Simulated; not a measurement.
**Effect of Ga on a Al site, symmetric start on AlN**

The reference is a 24-atom supercell of AlN in the wurtzite structure (space group P6_3mc, No. 186; a = 3.114 Å, c = 4.984 Å) at its relaxed geometry.

Perturbation: a neutral Ga on a Al site, symmetric start, atoms relaxed at fixed cell.

Calculations: PBEsol/PAW, without spin-orbit coupling. Γ-centred 4×4×5 mesh, Fermi–Dirac width 0.01 eV.

| quantity | base | changed | shift |
|---|---|---|---|
| pressure | 0.0 GPa | 1.5 GPa | +1.5 GPa |
| gap of the supercell | 4.09 eV | 3.91 eV | -0.18 eV |
| total moment of the cell | – | 0.0 μB | – |
| energy gained by relaxation | – | 0.09 eV | – |
| mean distance from the defect site to its nearest host atoms | 1.89 Å | 1.94 Å | +0.044 Å |

Final structure:

```yaml
crystal:
  lattice:
    - [4.67073, -2.69665, -4.98358]
    - [3.11382, 5.39330, 0.00000]
    - [1.55691, -2.69665, 4.98358]
  atoms:
    - { symbol: Ga, position: [0.55632, 0.38835, 0.55458] }
    - { symbol: Al, position: [0.22278, 0.55539, 0.21864] }
    - { symbol: Al, position: [0.89059, 0.72242, 0.88645] }
    - { symbol: Al, position: [0.55677, 0.88859, 0.55341] }
    - { symbol: Al, position: [0.22287, 0.05428, 0.22001] }
    - { symbol: Al, position: [0.89068, 0.22103, 0.88733] }
    - { symbol: Al, position: [0.94691, 0.36024, 0.44112] }
    - { symbol: Al, position: [0.61292, 0.52780, 0.10976] }
    - { symbol: Al, position: [0.27787, 0.69508, 0.77579] }
    - { symbol: Al, position: [0.94567, 0.86039, 0.44138] }
    - { symbol: Al, position: [0.61271, 0.02643, 0.10720] }
    - { symbol: Al, position: [0.27783, 0.19310, 0.77681] }
    - { symbol: N, position: [0.76281, 0.28524, 0.14097] }
    - { symbol: N, position: [0.42563, 0.45354, 0.81451] }
    - { symbol: N, position: [0.09646, 0.61890, 0.47383] }
    - { symbol: N, position: [0.76338, 0.78500, 0.14002] }
    - { symbol: N, position: [0.42941, 0.95190, 0.80707] }
    - { symbol: N, position: [0.09659, 0.11827, 0.47487] }
    - { symbol: N, position: [0.82460, 0.42460, 0.69928] }
    - { symbol: N, position: [0.48358, 0.59499, 0.35981] }
    - { symbol: N, position: [0.15091, 0.75825, 0.02966] }
    - { symbol: N, position: [0.81822, 0.92423, 0.69604] }
    - { symbol: N, position: [0.48382, 0.08452, 0.35831] }
    - { symbol: N, position: [0.15148, 0.25708, 0.03157] }
```

Cost of the whole job for the changed cell (relaxation, final SCF and bands): very roughly 12 core-minutes.

The cell is small, so the values are those of an ordered compound at a high defect concentration; dilute-limit values will differ. Ga has as many valence electrons as Al, so the cell stays closed-shell: the spin-polarised run started with a small moment on Ga and ended with 0.0 μB.
